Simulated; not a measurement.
## K2Te: band gap against strain

K2Te (antifluorite, Fm-3m, 44.138 Å³/atom and stress up to 0.01 GPa in the relaxed cell) under an equal strain ε in the (001) plane with the normal axis free, as in a coherent film. PBEsol in a plane-wave DFT program (PAW, default set), 420 eV, 7×7×7 Γ-centred mesh, Fermi-Dirac smearing 0.05 eV; ions are relaxed, or left where forces stay under 0.02 eV/Å, within the symmetry of each cell. Gaps are the smallest over the k-mesh and a band path, without spin-orbit coupling; in all rows the valence edge lies at about 0.7 Å⁻¹ from Γ and the conduction edge at Γ.

Here s stands for strain and Eg for gap.

```
strain (%)  gap (eV)
----------  --------
0.00            2.16
0.50            2.14
1.00            2.12
1.50            2.10
3.00               ?
```

Question: Fit Eg against s with a straight line, and predict the withheld value at s = 3.00.

Answer: Means: s 0.75000, Eg 2.130. About the means, the sum of products is -0.050000 and the sum of squares of s is 1.2500; the slope is their ratio. Least squares gives Eg = 2.160 - 0.0400·s. Residuals (row less fit): 0.000, 0.000, 0.000, 0.000; standard error 0.000 (degrees of freedom: 2). Over these rows the gap moves by about -4 eV per unit strain; the zero residuals come from gaps rounded to 0.01 eV and don't make the slope exact. At the withheld row, Eg = 2.160 - 0.0400 × 3.0 = 2.040 eV. The calculation gives 2.03 eV, 0.010 eV below the prediction (7.7 % of the range of Eg in the table). The row lies outside the fitted rows, so this is an extrapolation. The miss is one step of the last printed digit, so rounding alone could make it, and it is no evidence of a curve.

The start is a measured cell from the literature; how it stands against other phases or cation orders wasn't checked. Spin-orbit coupling is left out, which can shift this property for K2Te. Rows are the converged runs of the series near zero and its far end, less any whose ions stayed unrelaxed beside relaxed ones; series whose fitted rows scatter by over a few per cent of the range, as at a crossing or softening among them, aren't shown in this form. Most that stay on the fit to the last digits aren't either.
